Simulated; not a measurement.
## Li interstitial in corundum

The numbers are results of PBE, PAW (plane waves to 420 eV), not measurements. Cell: 120 sites, 2×2×1; final energies on a 2×2×2 Γ-centred mesh. Site at the start: void with 3O nearest, no. 2. Charged cells carry a point-charge image correction with potential alignment at far atoms. Dielectric constants: PBE linear response of the host. Host gap at this level: 5.85 eV. Finite-size and sampling errors can reach tenths of an eV here. The semilocal functional narrows the gap, so deep levels can fall outside it. Spin–orbit coupling is left out. Each state is the lowest found from its start.

Formation energies E_f are given with the Fermi level at the valence-band maximum. Chemical conditions: Al-rich (Δμ(Li) = -0.37 eV, bounded by LiAl (Fd-3m); only phases computed here count, gases as isolated molecules at 0 K); O-rich (Δμ(Li) = -2.82 eV, bounded by Li2O2 (P6_3/mmc); only phases computed here count, gases as isolated molecules at 0 K). Reference phases: Li: bcc Li. The ternary oxide LiAlO2 isn't counted among the bounding phases; it would hold Δμ(Li) lower and so raise E_f under both conditions.

The name describes the start; the neighbours show where the added atom ended.

```tsv
charge	moment (μB)	point group	largest move off a lattice site (Å)	six nearest neighbours of the added atom at the end (Å)	image correction with alignment (eV)	E_f, Al-rich (eV)	E_f, O-rich (eV)
+1	not spin-polarised	C3i	0.23	O 1.96, O 1.96, O 1.96, O 1.96, O 1.96, O 1.96	0.22	-2.40	0.05
0*	quenched	C3i	0.23	O 1.96, O 1.96, O 1.96, O 1.96, O 1.96, O 1.96	–	–	–
```

* At this level the carrier isn't localised at the defect: at charge 0 electrons occupy the conduction band. Such a state is shallow or no state of the defect, and this cell gives it no level.

Point groups are those of the whole cell at tolerances of 0.03 and 0.1 Å ("near" where only the looser one holds); none is given for unsettled states.

Starting moments that weren't kept: charge 0 began with 1 μB and ended with 0.0.

No other site or start that was run ended lower by more than 0.1 eV.

Flagged in the runs: a host whose relaxation on this sampling wasn't shown to rest.
